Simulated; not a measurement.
Start from TaS₂ in the CdI2 type structure (space group P-3m1, No. 164; a = 3.2747 Å, c = 5.5877 Å; layered, stacked along the Cartesian z axis).

Structures relaxed with PBEsol-D3(BJ), PAW, 420 eV (scalar-relativistic without spin-orbit coupling).

Base:

Simulated powder pattern, Cu Kα1, λ = 1.54056 Å (kinematic, ideal powder, no thermal factors, no anomalous dispersion; the 10 strongest lines at most, above 2 %, up to 2θ = 90°):

```tsv
2θ (°)	I/Imax (%)	hkl
15.85	85	(001)
31.52	39	(100)
35.47	100	(011)
45.54	59	(102)
56.13	21	(110)
58.71	19	(111)
59.31	18	(103)
68.17	15	(201)
75.06	14	(022)
77.57	13	(113)
```

One thing is altered: a fraction x = 0.375 of the S sites is given to P, ordered in a cell of 12 atoms (starting symmetry P1) and fully relaxed.

Starting cell:

```xyz
12
Lattice="0.0000 -5.5501 0.0000 -3.2044 0.0000 5.4678 -3.2044 0.0000 -5.4678" Properties=species:S:1:pos:R:3 pbc="T T T"
Ta     0.0000     0.0000     0.0000
Ta    -3.2044     0.0000     0.0000
Ta    -4.8066    -2.7751     0.0000
Ta    -1.6022    -2.7751     0.0000
S     -3.2044    -3.7001    -3.9507
P     -3.2044    -3.7001     1.5170
P     -4.8066    -0.9250     1.5170
S     -1.6022    -0.9250     1.5170
S     -1.6022    -4.6251    -1.5170
P     -4.8066    -4.6251    -1.5170
S     -3.2044    -1.8500     3.9507
S     -3.2044    -1.8500    -1.5170
```

After the change:

Simulated powder pattern, Cu Kα1, λ = 1.54056 Å (kinematic, ideal powder, no thermal factors, no anomalous dispersion; the 10 strongest lines at most, above 2 %, up to 2θ = 90°):

| 2θ (°) | d (Å) | I/Imax (%) | hkl |
|---|---|---|---|
| 16.60 | 5.336 | 100 | (011) |
| 31.62 | 2.827 | 38 | (1 -1 1) |
| 31.66 | 2.824 | 17 | (200) |
| 35.53 | 2.525 | 36 | (1 0 -2) |
| 35.57 | 2.522 | 36 | (211) |
| 36.69 | 2.447 | 33 | (1 -2 0) |
| 45.51 | 1.991 | 16 | (113) |
| 47.40 | 1.916 | 15 | (131) |
| 47.42 | 1.915 | 16 | (-2 2 2) |
| 56.37 | 1.631 | 19 | (3 1 -1) |

The indices refer to each structure's own conventional cell; one index is shown for lines that coincide. The space group is now P1 (No. 1).

Each cell is one ordered arrangement of few atoms, which overstates ordering effects compared with a random alloy. No phonon test of stability was made. The final runs are not spin-polarised. An odd electron count without spin: Ta4P3S5 and TaS2.
